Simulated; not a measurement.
Starting structure for a constructed model of the (100) surface of fcc Ir, a pseudomorphic layer of Fe in the host's stacking (bottom of the slab: a bare face, its two planes held).

```xyz
7
Lattice="2.7372 0.0000 0.0000 0.0000 2.7372 0.0000 0.0000 0.0000 28.0000" Properties=species:S:1:pos:R:3 pbc="T T T"
Ir     1.3686     1.3686     8.1153
Ir     0.0000     0.0000    10.0508
Ir     1.3686     1.3686    11.9863
Ir     0.0000     0.0000    13.9218
Ir     1.3686     1.3686    15.8572
Ir     0.0000     0.0000    17.7927
Fe     1.3686     1.3686    19.8847
```

These are PBE (plane waves to 420 eV, PAW) values and carry that method's errors.

Model: 7-atom slab, 11.8 Å thick at the start, 14x14x1 mesh, Fermi-Dirac 0.1 eV, dipole correction, 2 atoms held, the rest relaxed; start symmetry kept, larger cells not searched; spin-polarised, with the Fe layer ferromagnetic (one Fe a cell allows no antiferromagnetic order within the layer, and none was tried), no spin-orbit, no U. Held atoms (counted from 1): 1, 2.

Which atoms move most when this structure relaxes, how far, and what energy is gained?

the energy falls by 0.28 eV. The run ends with a moment of 3.0 μB a cell. It is one candidate, not shown to be the stable structure of the face. Moves over a fifth of the largest (Å, atoms counted from 1):

```json
[
 {"atom": "Fe7", "Δx": "0.00", "Δy": "0.00", "Δz": "-0.35"}
]
```

Path of the relaxation:

| step | E − E_final (eV) | largest force component on the free atoms (eV/Å) |
|---|---|---|
| 1 | 0.279 | 1.343 |
| 2 | 0.042 | 0.474 |
| 3 | 0.002 | 0.101 |
| 4 | 0.000 | 0.033 |
| 5 | 0.000 | 0.002 |
